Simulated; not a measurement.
How far PBE and PBEsol part for Mg2Ge, Ge → Zn

The parent structure is Mg2Ge in the anti-fluorite structure (space group Fm-3m, No. 225; a = 6.421 Å).

(Cell as relaxed with PBE.)

Levels (PAW): PBE (420 eV, without spin-orbit coupling); PBEsol (420 eV, no spin-orbit coupling).

Each level relaxes its own structure.

```
base                      PBE    PBEsol
-------------------  --------  --------
volume per atom      22.06 Å³  21.48 Å³
lattice parameter a   6.421 Å   6.364 Å
band gap              0.17 eV   0.08 eV
```

One thing is altered: every Ge is replaced by Zn; the structure is relaxed again.

```
quantity                           PBE  PBEsol
-----------------------------  -------  ------
shortest interatomic distance  2.801 Å     ___
band gap                          zero     ___
```

**Question.** What does PBEsol give?

**Answer.** 
- shortest interatomic distance, PBEsol: 2.768 Å
- band gap, PBEsol: zero

PBE's shortest interatomic distance lies 0.033 Å above PBEsol's (1.2 %); the two agree on the band gap. Neither level is exact; PBEsol is the comparison here, not a measurement.

Whether these cells are dynamically stable was not tested. As relaxed here, Mg2Zn is a hypothetical phase, not in the database extracts checked. The zero or small gap of Mg2Ge can change with the level of theory.
